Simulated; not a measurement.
Input:

```xyz
6
Lattice="4.5912 0.0000 0.0308 0.0000 4.5912 0.0000 0.0197 0.0000 2.9390" Properties=species:S:1:pos:R:3 pbc="T T T"
Ti     0.0000     0.0000     0.0000
Ti     2.3054     2.2956     1.4849
O      1.3976     1.3979     0.0155
O      3.7030     0.8977     1.5005
O      0.9079     3.6935     1.4694
O      3.1936     3.1933     0.0152
```

No spin polarisation.

The values are results of PBEsol (PAW; 420 eV plane waves; scalar-relativistic without spin-orbit coupling), not measurements. k-mesh 7×7×11 (Γ-centred); smearing 0.05 eV (Fermi–Dirac).

Q: Predict the band gap, gap character and electron mass.

A: The band gap is 1.87 eV and the gap character comes out as direct at Γ. The electron mass is 0.54 mₑ along z, 1.1 mₑ across (at Γ).

The cells carry an imposed strain or load. Effective masses come from finite differences of ±0.01 Å⁻¹. No phonon test of stability was made. The final runs are not spin-polarised. The cell was made from TiO₂ in the rutile structure (space group P4_2/mnm, No. 136) by this change: tensor shear ε_xz = +0.67 %.
